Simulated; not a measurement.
# How the lattice parameter c of ZnS (P6₃mc, No. 186, 40 atoms in the cell; start mp-561286; a long-period polytype with 20 ZnS layers along c, not the simple wurtzite cell) moves with the method

No measured value is used here.

```json
[
 {"level (code)": "LDA", "value (Å)": "61.182"},
 {"level (code)": "PBE", "value (Å)": "62.878"},
 {"level (code)": "PBEsol", "value (Å)": "61.873"},
 {"level (code)": "r²SCAN", "value (Å)": "62.251"},
 {"level (code)": "r²SCAN+rVV10", "value (Å)": "62.015"}
]
```

PBE: the relaxation could not lower the start's symmetry, so the cell can be a saddle point above a distorted one. Cutoffs differ between the levels. The program's density-functional and Hartree–Fock values are scalar-relativistic unless marked +SOC, with PAW data made under PBE.

A start named mp-… is a Materials Project structure, which need not be a measured phase.

The program is an electronic-structure code.
